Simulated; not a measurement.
## Band offsets of BaTiO3 against SrTiO3

Offsets in eV, BaTiO3 less SrTiO3, by the potential line-up in superlattices of n layers of SrTiO3 and m of BaTiO3; lattices are PBE's; HSE06 edges stand on the PBE line-up; where a layer carries a field, the mean of both interfaces. Materials are held in the type named, stable or not. Perovskites are untilted and non-polar by symmetry, so BaTiO3's ferroelectric polarisation is left out; layers strained in the plane relax along the normal and are tetragonal. Both interface labels have a TiO2 plane between SrO and BaO: "left-cation" at 4/4 means five SrO and three BaO planes, "plain" four of each.

Values marked by level come from PBE (plane waves to 420 eV, PAW); HSE06 (plane waves to 420 eV, PAW). Geometries and values that name no level are of the first. No spin–orbit coupling; the runs are not spin-polarised; PBE gaps are too small against experiment. HSE06 ran on meshes of its own (5×5×5); its edges and gaps are taken over the mesh and over extra points off it, mostly where PBE has its edges.

```csv
type and plane,in-plane lattice,n/m,interfaces,ΔEv PBE,ΔEc PBE,ΔEv HSE06,ΔEc HSE06
(1) cubic perovskite (001),BaTiO3 -1 %,4/4,plain,-0.07,-0.08,-0.07,-0.12
(2) cubic perovskite (001),BaTiO3 -2 %,4/4,plain,-0.02,-0.09,-0.03,-0.13
(3) cubic perovskite (001),BaTiO3 -3 %,4/4,plain,0.00,-0.09,-0.01,-0.13
(4) cubic perovskite (001),BaTiO3 +1 %,4/4,plain,-0.10,-0.07,-0.10,-0.12
(5) cubic perovskite (001),BaTiO3 +3 %,4/4,plain,-0.06,-0.08,-0.06,-0.13
(6) cubic perovskite (001),BaTiO3,4/4,left-cation,-0.10,-0.05,-0.10,-0.10
(7) cubic perovskite (001),BaTiO3,4/4,plain,-0.11,-0.06,-0.11,-0.11
(8) cubic perovskite (001),KTaO3,4/4,left-cation,-0.09,-0.05,-0.09,-0.10
(9) cubic perovskite (001),KTaO3,4/4,plain,-0.10,-0.06,-0.10,-0.11
(10) cubic perovskite (001),KTaO3,5/4,plain,-0.10,-0.06,-0.10,-0.11
(11) cubic perovskite (001),SrTiO3 +2 %,4/4,plain,-0.10,-0.06,-0.10,-0.11
(12) cubic perovskite (001),SrTiO3,4/4,left-cation,0.00,-0.08,-0.01,-0.12
(13) cubic perovskite (001),SrTiO3,4/4,plain,-0.01,-0.09,-0.02,-0.13
```
